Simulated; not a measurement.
How the bulk modulus of ZrO2 (P4₂/nmc, No. 137; high-temperature phase) moves with the method

No measured value is used here.

Question: Put these levels in order of the bulk modulus that they give for ZrO2 (P4₂/nmc, No. 137; high-temperature phase), smallest first: LDA, r²SCAN, r²SCAN+rVV10.

Answer: r²SCAN (181 GPa), r²SCAN+rVV10 (189 GPa), LDA (205 GPa)

Unless a cell is named, each level is at its own relaxed cell (LDA 10.78, r²SCAN 11.30, r²SCAN+rVV10 11.20 Å³/atom).

Each level is taken at its own relaxed cell. Cutoffs differ between the levels. The program's density-functional and Hartree–Fock values are scalar-relativistic unless marked +SOC, with PAW data made under PBE.
